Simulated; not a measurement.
**PBE-D3(BJ) against r2SCAN+rVV10: WSe2, isotropic strain +3.31 %**

Consider WSe₂ in the 2H-MoS2 type structure (space group P6_3/mmc, No. 194; a = 3.279 Å, c = 12.786 Å; layered, stacked along the Cartesian z axis).

(Cell as relaxed with PBE-D3(BJ).)

Levels (PAW, earlier PAW set): PBE-D3(BJ) (420 eV, no SOC); r2SCAN+rVV10 (500 eV, no SOC).

Each level relaxes its own structure.

```csv
base,PBE-D3(BJ),r2SCAN+rVV10
volume per atom,19.84 Å³,20.66 Å³
lattice parameter a,327.9 pm,330.0 pm
band gap,0.87 eV,1.12 eV
```

Modification: the cell is scaled by 1.0331 in all directions, atoms relaxed at fixed cell.

| quantity | PBE-D3(BJ) | r2SCAN+rVV10 |
|---|---|---|
| shift of the gap caused by the change | +0.03 eV | [?] |
| energy relative to the base (free energy F) | +36 meV/atom | [?] |
| band gap | 0.90 eV | [?] |

Question: What does r2SCAN+rVV10 give?

Answer: 
- shift of the gap caused by the change, r2SCAN+rVV10: -0.26 eV
- energy relative to the base (free energy F), r2SCAN+rVV10: +37 meV/atom
- band gap, r2SCAN+rVV10: 0.86 eV

PBE-D3(BJ)'s shift of the gap caused by the change lies 0.29 eV above r2SCAN+rVV10's; PBE-D3(BJ)'s energy relative to the base lies 1.3 meV/atom below r2SCAN+rVV10's; PBE-D3(BJ)'s band gap lies 0.04 eV above r2SCAN+rVV10's. Neither level is exact; r2SCAN+rVV10 is the comparison here, not a measurement.

Spin-orbit coupling, missing from the scalar runs, can matter with W. No phonon test of stability was made.
